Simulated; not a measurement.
**Computed paths: N vacancy in WN (P-6m2), neutral cell**

Defect migration in WN (P-6m2): N vacancy, neutral cell. The numbers are results of PBE, PAW (plane waves to 420 eV), not measurements.

54-site cell at the relaxed PBE lattice, a 2×2×2 k-point mesh shifted by half a step along c, smearing 0.10 eV, spin-restricted, no finite-size correction. No zero-point or tunnelling terms. Spin-orbit coupling is left out. The host's phase is taken as given; its stability against other phases was not computed. Forms of the defect that were not tried may lie lower.

Barriers: single points on a 4×4×3 k-point mesh shifted by half a step along c at the bands' geometries (they differ from the bands' own by up to 0.21 eV, and are uncertain by about as much).

```
Route                                                   Start site over the lowest site run (eV)  Hop (Å)  Forward barrier (eV)  Backward barrier (eV)     Neighbours at the start  Neighbours at the saddle                        Saddle order  Forward, on the band's own sampling (eV)
------------------------------------------------------  ----------------------------------------  -------  --------------------  ---------------------  --------------------------  ------------------------  ----------------------------------  ----------------------------------------
one N atom jumps into the vacancy from a nearby N site                                      0.00     2.79                  2.18                   2.18  3 W at 2.17, 3 W at 2.24 Å             3 W at 1.87 Å  not checked, on a symmetry element                                      2.39
```

Paths come from climbing-image nudged elastic band runs.  A band can be held on a symmetry element, so unchecked saddle points there may be too high. A further band (one N atom jumps into the vacancy from a nearby N site, 2.85 Å) gave 1.48 eV forward on its own sampling, 1.48 eV above the lowest site run, but a shoulder points to a second hump between its images, so it is not taken as a result.

The whole set of runs took very roughly 2.1 core-hours.
